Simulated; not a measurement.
## SiNF (model structure, Pmn2₁, No. 31, 6 atoms in the cell): smallest direct gap on the k points sampled by level of theory

No measured value is used here.

```tsv
level (code)	value (eV)
LDA	5.00
PBE	5.16
PBEsol	5.05
r²SCAN	5.84
dielectric-dependent PBEsol hybrid	___
HSE06	6.74
PBE0	___
```

### Question
What belongs in the gaps?

### Answer

- dielectric-dependent PBEsol hybrid, value (eV): 8.27
- PBE0, value (eV): 7.51

Computed values are for a static lattice.  The dielectric-dependent PBEsol hybrid took an exact-exchange fraction of 0.339 (1/ε∞ as computed). Values are at the PBE-D3(BJ) cell. Cutoffs and k meshes differ between the levels. The program's density-functional and Hartree–Fock values are scalar-relativistic unless marked +SOC, with PAW data made under PBE.

A model structure was made by putting elements into a prototype or built by hand; it is no filed structure, need not be a known phase, and can be a saddle point held by its symmetry.
